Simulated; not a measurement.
# A computed series for NaI: response to strain

Base system: NaI in the rock salt structure (space group Fm-3m, No. 225; a = 6.528 Å). Axes: x, y, z lie along the cube axes.

Strains are applied to the cell and any free atomic positions relax; under biaxial strain the out-of-plane vector relaxes too.

The values are results of PBE (plane waves to 420 eV, PAW, without spin-orbit coupling), not measurements.

Notes on the quantities. energy relative to the base: free energy F.

```csv
"biaxial strain, plane normal [001], relaxed out of plane (%)",energy relative to the base (meV/atom)
-3,7.6
-2.5,5.1
-2,?
-1.5,1.8
-1,0.8
-0.5,0.2
0,0.0
```

**Question.** Fit ΔE = Aε² + Bε³ (ε in %) to the rows shown and predict the withheld row.

**Answer.** Least squares on the printed values gives A = 0.735 and B = -0.036 meV/atom (largest residual 0.0 meV/atom); this predicts 3.2 meV/atom, and the run gives 3.2 meV/atom, in agreement.

Whether these cells are dynamically stable was not tested.

The program is an electronic-structure code.
